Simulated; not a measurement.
**Pressure series in AlCu**

Base system: AlCu (space group C2/m, No. 12; a = 11.9521 Å, b = 4.0610 Å, c = 6.8314 Å, α = 90.00°, β = 124.84°, γ = 90.00°).

Cell and atoms are relaxed at each pressure.

The values are results of DFT with PBEsol, PAW potentials and a 420 eV plane-wave cutoff, scalar-relativistic without spin-orbit coupling, not measurements.

| pressure (GPa) | volume per atom (Å³/atom) |
|---|---|
| -1 | 13.717 |
| 0 | 13.607 |
| 0.3 | 13.574 |
| 0.7 | ? |
| 1.5 | 13.449 |
| 3 | 13.300 |
| 5 | 13.115 |
| 7.5 | 12.902 |
| 10 | 12.706 |

### Question
Fit the third-order Birch–Murnaghan form P(V) = (3B₀/2)[(V₀/V)^(7/3) − (V₀/V)^(5/3)]·[1 + (3/4)(B₀′ − 4)((V₀/V)^(2/3) − 1)] (squares taken in P) to the rows shown and predict the withheld row.

### Answer
Least squares on the printed values gives V₀ = 13.606 Å³/atom, B₀ = 125 GPa, B₀′ = 4.5; this predicts 13.532 Å³/atom, and the run gives 13.532 Å³/atom, in agreement.

Load acts through the strain it causes; cell and atoms are relaxed under it. No phonon test of stability was made. Competing high-pressure phases were not computed. The final runs are not spin-polarised.
